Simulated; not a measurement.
```yaml
crystal:
  lattice:
    - [4.05397, 0.00000, 0.00000]
    - [0.00000, 4.05397, 0.00000]
    - [0.00000, 0.00000, 56.40287]
  atoms:
    - { symbol: Be, position: [0.00000, 0.00000, 0.99880] }
    - { symbol: Te, position: [0.50000, 0.00000, 0.02366] }
    - { symbol: Be, position: [0.50000, 0.50000, 0.04847] }
    - { symbol: Te, position: [0.00000, 0.50000, 0.07334] }
    - { symbol: Be, position: [0.00000, 0.00000, 0.09820] }
    - { symbol: Te, position: [0.50000, 0.00000, 0.12306] }
    - { symbol: Be, position: [0.50000, 0.50000, 0.14793] }
    - { symbol: Te, position: [0.00000, 0.50000, 0.17279] }
    - { symbol: Be, position: [0.00000, 0.00000, 0.19766] }
    - { symbol: Te, position: [0.50000, 0.00000, 0.22253] }
    - { symbol: Be, position: [0.50000, 0.50000, 0.24740] }
    - { symbol: Te, position: [0.00000, 0.50000, 0.27226] }
    - { symbol: Be, position: [0.00000, 0.00000, 0.29713] }
    - { symbol: Te, position: [0.50000, 0.00000, 0.32199] }
    - { symbol: Be, position: [0.50000, 0.50000, 0.34686] }
    - { symbol: Te, position: [0.00000, 0.50000, 0.37172] }
    - { symbol: Be, position: [0.00000, 0.00000, 0.39658] }
    - { symbol: Te, position: [0.50000, 0.00000, 0.42144] }
    - { symbol: Be, position: [0.50000, 0.50000, 0.44630] }
    - { symbol: Te, position: [0.00000, 0.50000, 0.47115] }
    - { symbol: Be, position: [0.00000, 0.00000, 0.49601] }
    - { symbol: Te, position: [0.50000, 0.00000, 0.52086] }
    - { symbol: Be, position: [0.50000, 0.50000, 0.54572] }
    - { symbol: Te, position: [0.00000, 0.50000, 0.57057] }
    - { symbol: Be, position: [0.00000, 0.00000, 0.59543] }
    - { symbol: Te, position: [0.50000, 0.00000, 0.62027] }
    - { symbol: Be, position: [0.50000, 0.50000, 0.64513] }
    - { symbol: Te, position: [0.00000, 0.50000, 0.66998] }
    - { symbol: Be, position: [0.00000, 0.00000, 0.69492] }
    - { symbol: Te, position: [0.50000, 0.00000, 0.71942] }
    - { symbol: Zn, position: [0.50000, 0.50000, 0.74906] }
    - { symbol: Se, position: [0.00000, 0.50000, 0.77451] }
    - { symbol: Zn, position: [0.00000, 0.00000, 0.79998] }
    - { symbol: Se, position: [0.50000, 0.00000, 0.82537] }
    - { symbol: Zn, position: [0.50000, 0.50000, 0.85078] }
    - { symbol: Se, position: [0.00000, 0.50000, 0.87619] }
    - { symbol: Zn, position: [0.00000, 0.00000, 0.90159] }
    - { symbol: Se, position: [0.50000, 0.00000, 0.92701] }
    - { symbol: Zn, position: [0.50000, 0.50000, 0.95239] }
    - { symbol: Se, position: [0.00000, 0.50000, 0.97810] }
```

Methods: PBE (plane waves to 420 eV, PAW); r2SCAN (plane waves to 500 eV, PAW); HSE06 (plane waves to 420 eV, PAW). Geometries and values that name no level are of the first. No spin–orbit coupling; with elements this heavy it can move edges by tenths of an eV. Its k-point mesh 6×6×1, Fermi–Dirac width 0.01 eV. HSE06 ran on meshes of its own (5×5×4); its edges and gaps are taken over the mesh and over extra points off it, mostly where PBE has its edges.

Task: This cell holds two materials in layers. Name them, and give its gap and band alignment.

Result: A (001) superlattice of 15 double layers of BeTe and 5 of ZnSe (both in the zinc blende type), in-plane lattice that of ZnSe; the cell holds Be15Te15Zn5Se5; its two interfaces are unlike, and offsets are their mean. Offsets are the edge of ZnSe less that of BeTe.
The strain of bulk BeTe held on this lattice, in plane and along the normal is +1.22 %, then -0.94 % and the PBE gap of the superlattice over the mesh and listed points off it comes out as 1.27 eV. The r2SCAN gap of the superlattice over the mesh and listed points off it is 1.71 eV and the valence offset, ZnSe less BeTe (PBE) comes out as -0.56 eV. The conduction offset, ZnSe less BeTe (PBE) comes out as -1.30 eV and the alignment (PBE) is type II (staggered). The valence offset, ZnSe less BeTe (HSE06 edges on the PBE line-up) is -0.74 eV and the conduction offset, ZnSe less BeTe (HSE06 edges on the PBE line-up) is -1.05 eV. The alignment (HSE06 edges on the PBE line-up) comes out as type II (staggered), the valence offset (r2SCAN) is -0.64 eV and the conduction offset (r2SCAN) comes out as -1.17 eV. The alignment (r2SCAN) comes out as type II (staggered).
